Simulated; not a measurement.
**Effective masses and thermopower of AlP under load (space group Imm2)**

```xyz
2
Lattice="0.0104 2.7492 2.7293 2.7492 0.0104 2.7293 2.7596 2.7596 0.0000" Properties=species:S:1:pos:R:3 pbc="T T T"
Al     0.0000     0.0000    -0.0030
P      4.1394     4.1394     4.0970
```

All values below come from r2SCAN with spin-orbit coupling, rigid bands (plane waves, PAW). Condition of this run: uniaxial stress along [110] of -1 GPa (compression positive) (the target of the relaxation). How the cell was made: cell and atoms relaxed with r2SCAN, then loaded as said.

```json
{
  "band_gap": "1.86 eV",
  "electron conductivity mass (300 K, dilute)": "0.29 (x), 0.29 (y), 0.51 (z) mₑ",
  "hole conductivity mass (300 K, dilute)": "0.68 (x), 0.68 (y), 0.65 (z) mₑ",
  "effective density of states N_c (300 K)": "8.0e18 cm⁻³",
  "effective density of states N_v (300 K)": "3.4e19 cm⁻³",
  "density_of_states_mass_electrons": "0.47 mₑ",
  "density_of_states_mass_holes": "1.23 mₑ",
  "Seebeck coefficient, n-type 1e19 cm⁻³, 300 K": "-251 μV/K",
  "best n-type power factor at 300 K for τ = 10 fs (best axis; densities from 1e16 to 1e21 cm⁻³ tried, whether or not they can be reached)": "8.0 μW/(cm·K²) at 1e20 cm⁻³",
  "Seebeck coefficient, p-type 1e19 cm⁻³, 300 K": "383 μV/K",
  "best p-type power factor at 300 K for τ = 10 fs (best axis; densities from 1e16 to 1e21 cm⁻³ tried, whether or not they can be reached)": "21 μW/(cm·K²) at 3e20 cm⁻³"
}
```

Rigid bands; masses and Seebeck coefficients take one relaxation time τ for all states and one kind of carrier; polarons and phonon drag are left out.
